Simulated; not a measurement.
The reference is SiO2 (space group P4_32_12, No. 96; a = 5.030 Å, c = 7.013 Å).

The values are results of DFT with PBEsol, PAW potentials and a 420 eV plane-wave cutoff, spin-orbit coupling left out, not measurements.

Before the change:

- Valence-band top at Γ = 0.00, -0.28, -0.28 eV
- Width of the top valence band = 0.63 eV

Perturbation: a hydrostatic pressure of 10 GPa.

How does this affect the hole mass?

The hole mass rises to 1.8 mₑ along c, 2.2 mₑ across (base: 1.4 mₑ along c, 1.6 mₑ across; both at Γ).

What happens to the valence-band top at Γ?

The valence-band top at Γ (three highest levels, from the VBM) becomes 0.00, -0.89, -0.89 eV (base: 0.00, -0.28, -0.28 eV).

Estimate the effect on the width of the top valence band.

The width of the top valence band drops by 0.03 eV (0.63 eV → 0.60 eV).

The levels and masses belong to the bands next to the band gap. Load acts through the strain it causes; cell and atoms are relaxed under it. Masses are band curvatures over ±0.01 Å⁻¹ around the edge. Whether these cells are dynamically stable was not tested. Competing high-pressure phases were not computed.
